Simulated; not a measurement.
# Predicting one run from its neighbours: the energy of slabs against their depth, a (111) slab of BaF2 (cut from a parent of space group no. 225; 6 atoms in the cell)

```yaml
crystal:
  lattice:
    - [4.37091, 0.00000, 0.00000]
    - [2.18546, 3.78532, 0.00000]
    - [0.00000, 0.00000, 19.35318]
  atoms:
    - { symbol: Ba, position: [0.00000, 0.00000, 0.40780] }
    - { symbol: Ba, position: [0.33333, 0.33333, 0.59220] }
    - { symbol: F, position: [0.66667, 0.66667, 0.36170] }
    - { symbol: F, position: [0.33333, 0.33333, 0.45390] }
    - { symbol: F, position: [0.00000, 0.00000, 0.54610] }
    - { symbol: F, position: [0.66667, 0.66667, 0.63830] }
```
(The smallest cell of the table.)

Method: PBE (plane waves, PAW).

Base settings: basis.ecutwfc = 30.9 Ry; kpoints.mp_grid.grid = 6 6 1; hamiltonian.xc = pbe; hamiltonian.pseudopotentials = {kind: paw} (the program's default PAW files); scf.occupations.method = fermi_dirac; scf.occupations.width = 0.0007 Ry.

The starting cell has typed, rounded lattice constants, without a prior relaxation at this level. The slab is cut from that crystal, and its faces are unrelaxed. Its lattice was rescaled by up to half a per cent. Spin polarisation is off, though cut faces can carry moments; a gap of a slab can lie between surface states.

Deep slabs follow E = 2Aγ + N·e, so a straight line through E against N gives the surface energy without a separate bulk run; a round N·e is taken off to keep the numbers short. The area A is 16.545 Å².

```
atoms N  E − N·(-2524.111 eV) (eV)
-------  -------------------------
6                           0.4056
9                           0.3408
12                          0.2746
15                               ?
18                          0.1417
21                          0.0761
24                          0.0100
```

Problem. Fit the line to the 6 rows given and predict the withheld one.

Solution. Means: x̄ = 15.000, ȳ = 0.20813. Σ(x − x̄)(y − ȳ) = -5.547 and Σ(x − x̄)² = 252.0, so b = -0.02201 and a = ȳ − b·x̄ = 0.53828; γ = a/2A = 0.261 J/m² (unrelaxed) and e = -2524.1330 eV per atom. The largest residual of the fitted rows is 0.00062. At x = 15 the line gives 0.2081 eV. The run gave 0.2084 eV, a miss of 0.0003 eV. The table is a window of a longer ladder. The rows were chosen because the form fits them, the withheld one included, so this shows the method and is no test of the form.

Left out of this page: 1 run of the series outside the window shown, repeating another row's setting, or not comparable.

Keys are those of the program.
